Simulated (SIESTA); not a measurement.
Short convergence ladders for a (100) slab of Zr2Si (cut from a parent of space group no. 140; 12 atoms in the cell)

```
CELL_PARAMETERS angstrom
      6.59957     0.00000     0.00000
      0.00000     5.29874     0.00000
      0.00000     0.00000    19.38511
ATOMIC_POSITIONS crystal
  Zr 0.65799 0.00000 0.63890
  Zr 0.34201 0.00000 0.53133
  Zr 0.65799 0.50000 0.53133
  Zr 0.34201 0.50000 0.63890
  Si 0.00000 0.25000 0.58511
  Si 0.00000 0.75000 0.58511
  Zr 0.15799 0.50000 0.46867
  Zr 0.84201 0.50000 0.36110
  Zr 0.15799 0.00000 0.36110
  Zr 0.84201 0.00000 0.46867
  Si 0.50000 0.75000 0.41489
  Si 0.50000 0.25000 0.41489
```

Base method: GGA PBEsol, numerical atomic orbitals DZP, PseudoDojo PBEsol standard norm-conserving potentials (rewritten from UPF to PSML) run with SIESTA.

Base settings: XC.functional = GGA; XC.authors = PBEsol; potentials = PseudoDojo PBEsol standard; PAO.BasisSize = DZP; PAO.EnergyShift = 0.01 Ry; MeshCutoff = 350 Ry; kgrid.MonkhorstPack = 3 3 1; OccupationFunction = FD; ElectronicTemperature = 0.1 eV; MaxSCFIterations = 150.

Core times come from one kind of shared machine, to one figure; runs under 30 s give none. Their scatter is as large as the differences shown here (a coarser mesh can seem dearer than a finer one), so they don't tell how cost grows with either setting.

**The vacuum**

The mesh stays at the base's, so the ladder's end is converged at best in this setting alone.

Only quantities that move along the ladder and can be compared are tabulated; forces are left out, as grid noise moves with the cell.

```tsv
vacuum between outermost atoms (Å)	free energy less the last step's (meV/atom)	core time / last (rough)
3.0	-303.71	0.8
4.0	-122.59	0.7
5.0	-40.02	0.7
6.0	-4.63	0.9
7.0	-0.12	0.7
8.0	-0.07	0.7
10.0	-0.01	1.0
12.0	0.00	1.0
14.0	0.01	1
20.0	0.00	1
30.0	0.00	1
```

Smallest vacuum between outermost atoms (Å) that holds the free energy within 0.5 meV/atom of the last step, with all finer ones: 7.0; the step before is off by 4.6 meV/atom.

**The k-point mesh**

Only quantities that move along the ladder and can be compared are tabulated.

```tsv
kgrid.MonkhorstPack	free energy less the last step's (meV/atom)	largest difference of a force vector from the last step's (eV/Å)	core time / last (rough)
1 1 1	-224.24	0.452	0.8
1 2 1	130.24	0.657	1
2 2 1	27.97	0.212	0.7
2 3 1	7.98	0.166	0.8
3 3 1	-0.70	0.127	1
3 4 1	0.20	0.048	0.9
5 6 1	-0.04	0.009	0.9
7 9 1	0.01	0.003	1
10 12 1	-0.01	0.000	2
13 16 1	0.00	0.000	1
```

Coarsest kgrid.MonkhorstPack that holds the forces within 0.005 eV/Å of the last step, with all finer ones: 7 9 1; the step before is off by 0.009 eV/Å.

Coarsest kgrid.MonkhorstPack that holds the free energy within 5 meV/atom of the last step, with all finer ones: 3 3 1; the step before is off by 8.0 meV/atom.

On the base run: the starting cell comes from a database of computed structures (which also holds hypothetical and non-ambient phases and stackings), without a prior relaxation at this level. The slab is cut from that crystal, and its faces are unrelaxed. Its lattice was rescaled by up to half a per cent. Spin polarisation is off, though cut faces can carry moments; the slab shows no gap. Values carry the incompleteness of an atom-centred basis. In the base run, forces exceed 1 eV/Å. Without a gap this mesh is coarse (it stands for a supercell whose shortest in-plane vector is 16 Å).

Left out of this page: 1 run of the series outside the window shown, repeating another row's setting, or not comparable.
